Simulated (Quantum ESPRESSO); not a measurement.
Worked example: self-consistent single point of the (001) slab of Bi2Se3 (cut from a parent of space group no. 166; 15 atoms in the cell) in Quantum ESPRESSO.

Method: PBE, GBRV 1.5 ultrasoft (PBE) pseudopotentials (plane waves; Quantum ESPRESSO).

```
CELL_PARAMETERS angstrom
      4.20436     0.00000     0.00000
     -2.10218     3.64108     0.00000
      0.00000     0.00000    36.99260
ATOMIC_POSITIONS crystal
  Bi 0.66667 0.33333 0.55267
  Bi 0.66667 0.33333 0.71701
  Bi 0.33333 0.66667 0.82236
  Bi 0.33333 0.66667 0.17764
  Bi 0.00000 0.00000 0.28299
  Bi 0.00000 0.00000 0.44733
  Se 0.00000 0.00000 0.76968
  Se 0.33333 0.66667 0.67452
  Se 0.00000 0.00000 0.59516
  Se 0.66667 0.33333 0.23032
  Se 0.00000 0.00000 0.13516
  Se 0.66667 0.33333 0.86484
  Se 0.33333 0.66667 0.50000
  Se 0.66667 0.33333 0.40484
  Se 0.33333 0.66667 0.32548
```

Reference input (self-consistent single point, DFT, PBE, plane waves, GBRV 1.5 ultrasoft (PBE) pseudopotentials): ecutwfc = 40 Ry; ecutrho = 200 Ry; occupations = smearing; smearing = cold; degauss = 0.0099958 Ry; potentials = {Bi: bi_pbe_v1.uspp.F.UPF, Se: se_pbe_v1.uspp.F.UPF}; K_POINTS = automatic 5 5 1 0 0 0; conv_thr = 1e-10 Ry; mixing_beta = 0.2. This run's input differs from it in these lines:

```diff
@@ -45,4 +45,3 @@
 Se    0.3333333333    0.6666666667    0.3254760000
-K_POINTS automatic
-5 5 1  0 0 0
+K_POINTS gamma
```

Output (repeated stretches shortened):

```
     Self-consistent Calculation

     iteration #  1     ecut=    40.00 Ry     beta= 0.20

     negative rho (up, down):  2.649E-01 0.000E+00

     WARNING: integrated charge=   144.00021849, expected=   144.00000000

     total energy              =   -1500.70748741 Ry
     estimated scf accuracy    <       5.16848985 Ry

     iteration #  2     ecut=    40.00 Ry     beta= 0.20

     negative rho (up, down):  2.638E-01 0.000E+00

     WARNING: integrated charge=   144.00018981, expected=   144.00000000

     total energy              =   -1500.46947203 Ry
     estimated scf accuracy    <       3.35676964 Ry

     iteration #  3     ecut=    40.00 Ry     beta= 0.20

     negative rho (up, down):  2.637E-01 0.000E+00

     WARNING: integrated charge=   144.00017996, expected=   144.00000000

     total energy              =   -1497.77186966 Ry
     estimated scf accuracy    <     253.72444537 Ry

   [... 33 blocks of this kind left out ...]

     iteration # 37     ecut=    40.00 Ry     beta= 0.20

     negative rho (up, down):  2.656E-01 0.000E+00

     total energy              =   -1500.77304729 Ry
     estimated scf accuracy    <          2.6E-10 Ry

     iteration # 38     ecut=    40.00 Ry     beta= 0.20

     negative rho (up, down):  2.656E-01 0.000E+00
     End of self-consistent calculation

     the Fermi energy is     4.6214 ev

!    total energy              =   -1500.77304729 Ry
     estimated scf accuracy    <          8.5E-11 Ry
     smearing contrib. (-TS)   =       0.00204251 Ry
     internal energy E=F+TS    =   -1500.77508980 Ry

     convergence has been achieved in  38 iterations

     negative rho (up, down):  2.656E-01 0.000E+00

     Forces acting on atoms (cartesian axes, Ry/au):

     atom    1 type  1   force =     0.00000000    0.00000000    0.01045004
     atom    2 type  1   force =     0.00000000    0.00000000   -0.00862752
     atom    3 type  1   force =     0.00000000    0.00000000    0.02340697
     atom    4 type  1   force =     0.00000000    0.00000000   -0.02340697
     atom    5 type  1   force =     0.00000000    0.00000000    0.00862752
   [... lines left out ...]
     Total force =     0.075012     Total SCF correction =     0.000044
   [... lines left out ...]

     negative rho (up, down):  2.656E-01 0.000E+00
          total   stress  (Ry/bohr**3)                   (kbar)     P=      187.48
   0.00197823  -0.00000000   0.00000000          291.01       -0.00        0.00
  -0.00000000   0.00197823   0.00000000           -0.00      291.01        0.00
   0.00000000   0.00000000  -0.00013317            0.00        0.00      -19.59

   JOB DONE.
```

The run converged in 38 iterations. Against the reference run the free energy goes up by 3.37 eV/atom and the largest force goes from 0.122 to 0.679 eV/Å. These shifts are k-sampling errors: Γ alone is far too coarse for so short an in-plane cell, so this run's energy, forces and stress are not usable, though the SCF cycle converged. The full log also holds: “WARNING: integrated charge=   144.00021849, expected=   144.00000000”. The full log also holds: “WARNING: integrated charge=   144.00018981, expected=   144.00000000”.

The starting cell comes from a database of computed structures (which also holds hypothetical and non-ambient phases and stackings), without a prior relaxation at this level. The slab is cut from that crystal, and its faces are unrelaxed. Its lattice was rescaled in the plane by a random factor within 2.5 % of one. Spin polarisation is off; the slab is cut between quintuple layers, which leaves no broken covalent bonds.

Cost on one core of a shared machine: roughly 90 s.
